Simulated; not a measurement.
Worked example: self-consistent single point of La (P1, 4 atoms in the cell) in the unnamed code.

Method of the run: PBE (plane waves, PAW; the unnamed code).

The change in words: atoms moved at random. Reference geometry:
```
La
1.0
    1.88500    -3.26492     0.00000
    1.88500     3.26492     0.00000
    0.00000     0.00000    12.16000
La
4
Direct
  0.00000   0.00000   0.50000
  0.00000   0.00000   0.00000
  0.33333   0.66667   0.25000
  0.66667   0.33333   0.75000
```

Reference input (self-consistent single point, DFT, PBE, plane waves, default PAW files): kpoints.mp_grid.grid = 7 7 2; hamiltonian.xc = pbe; hamiltonian.pseudopotentials = {kind: paw} (the program's default PAW files); scf.occupations.method = fermi_dirac; scf.occupations.width = 0.0073 Ry. This run's input differs from it in these lines:

Unnamed-code input:
```diff
@@ -7,6 +7,6 @@
   atoms:
-    - { symbol: La, position: [0.000000, 0.000000, 0.500000] }
-    - { symbol: La, position: [0.000000, 0.000000, 0.000000] }
-    - { symbol: La, position: [0.333333, 0.666667, 0.250000] }
-    - { symbol: La, position: [0.666667, 0.333333, 0.750000] }
+    - { symbol: La, position: [-0.012530, -0.004042, 0.503758] }
+    - { symbol: La, position: [-0.003856, -0.013092, -0.001337] }
+    - { symbol: La, position: [0.338777, 0.672383, 0.250618] }
+    - { symbol: La, position: [0.677610, 0.344751, 0.746961] }
 kpoints:
```

Output, abridged:

```
SCF iter   1: F=—  HF=-25000.510931 eV  |F-HF|=—  |Δ(HF+E_count)|=         —  Δρ=3.10e-3  dr2=2.42e-2  ethr=1.77e-3  ⟨swp⟩=6.5  Hψ=6889  notcnv=0
all-band conjugate gradients solve this SCF's bands
preconditioner: auto → Kerker (q_TF=auto, 2.225 Å⁻¹)
SCF iter   2: F=—  HF=-25000.510951 eV  |F-HF|=—  |Δ(HF+E_count)|=   2.00e-5  Δρ=1.91e-3  dr2=6.23e-3  ethr=5.51e-5  ⟨swp⟩=2.5  Hψ=2737  notcnv=0
SCF iter   3: F=—  HF=-25000.512138 eV  |F-HF|=—  |Δ(HF+E_count)|=   1.19e-3  Δρ=4.96e-4  dr2=1.09e-3  ethr=1.42e-5  ⟨swp⟩=2.5  Hψ=2193  notcnv=0
SCF iter   4: F=—  HF=-25000.512090 eV  |F-HF|=—  |Δ(HF+E_count)|=   4.88e-5  Δρ=1.38e-4  dr2=6.58e-5  ethr=2.47e-6  ⟨swp⟩=1.4  Hψ=1379  notcnv=0
SCF iter   5: F=—  HF=-25000.512108 eV  |F-HF|=—  |Δ(HF+E_count)|=   1.83e-5  Δρ=3.20e-5  dr2=1.77e-6  ethr=1.49e-7  ⟨swp⟩=2.4  Hψ=2256  notcnv=0
SCF iter   6: F=—  HF=-25000.512108 eV  |F-HF|=—  |Δ(HF+E_count)|=   4.93e-7  Δρ=9.83e-6  dr2=6.21e-7  ethr=4.03e-9  ⟨swp⟩=2.4  Hψ=2219  notcnv=0
SCF iter   7: F=-25000.512108 eV  HF=-25000.512108 eV  |F-HF|=2.30e-8  |Δ(HF+E_count)|=   2.23e-8  Δρ=2.87e-6  dr2=3.75e-8  ethr=2.27e-10  ⟨swp⟩=7.9  Hψ=6488  notcnv=0
SCF 1 converged in 7 iterations: F = -25000.512108 eV  dr2 = 3.75e-8
Free energy (F): -25000.512108 eV
Internal energy: -25000.318780 eV  (E = F + TS)
E sigma→0 (E₀):  -25000.415444 eV
Entropy (-TS):   -0.193328 eV (-48.332 meV/atom)
Fermi energy:    10.926912 eV
--- Forces (eV/Å), atoms counted from 1 ---
  atom   1  La     0.01810469    -0.01636398    -0.13199942
  atom   2  La     0.01882612     0.01742284     0.03941617
  atom   3  La    -0.01212874    -0.00151938    -0.01380240
  atom   4  La    -0.02480350     0.00046058     0.10638835
--- Stress (GPa, compression-positive) ---
       -0.320637       0.025807      -0.002166
        0.025807      -0.330096      -0.000842
       -0.002166      -0.000842      -0.012240
  P = ⅓ Tr σ = -0.2210 GPa (-2.210 kbar)
  The stress holds the Pulay correction. Without it, at fixed plane waves, as pw.x and ABINIT print it: P = -0.2246 GPa
```

The run converged in 7 iterations. Against the reference run the free energy rises by 1.7 meV/atom, the pressure stays at -0.22 GPa and the largest force goes from 0.000 to 0.134 eV/Å.

The starting cell has typed, rounded lattice constants, without a prior relaxation at this level. For this run, on top of that: atoms moved at random. The unnamed code's pressure includes its estimate of the finite-basis (Pulay) stress.
